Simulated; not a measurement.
## A computed series for WS2: element substitutions

The reference is WS2 in the 2H-MoS2 type structure (space group P6_3/mmc, No. 194; a = 3.170 Å, c = 12.492 Å; layered, stacked along the Cartesian z axis).

Each row replaces one element on all its sites; cell and atoms are relaxed.

Method: r2SCAN+rVV10, no spin-orbit coupling.

```json
[
 {"case": "base", "band gap": "1.13 eV", "lattice parameter a": "3.170 Å", "c/a ratio": "3.941"},
 {"case": "S → Ru", "band gap": "zero", "lattice parameter a": "2.743 Å", "c/a ratio": "4.773"},
 {"case": "W → Mo", "band gap": "…", "lattice parameter a": "…", "c/a ratio": "…"},
 {"case": "S → Si", "band gap": "zero", "lattice parameter a": "2.874 Å", "c/a ratio": "4.154"}
]
```

Question: Some entries are withheld; estimate them.

Answer: 
- W → Mo, band gap: 1.01 eV
- W → Mo, lattice parameter a: 3.173 Å
- W → Mo, c/a ratio: 3.919

With W present, leaving out spin-orbit coupling can change the band edges. Whether these cells are dynamically stable was not tested. As relaxed here, Ru2W and WSi2 are hypothetical phases, not in the database extracts checked. All final runs are without spin polarisation. Ru2W and WSi2 kept the space group on relaxing, but the gap between their layers closed and Ru–Ru or Si–Si bonds (2.66 and 2.54 Å) now cross it, so neither is a layered crystal like WS2. WSi2 has a high density of states at the Fermi level and may be magnetic at this level.
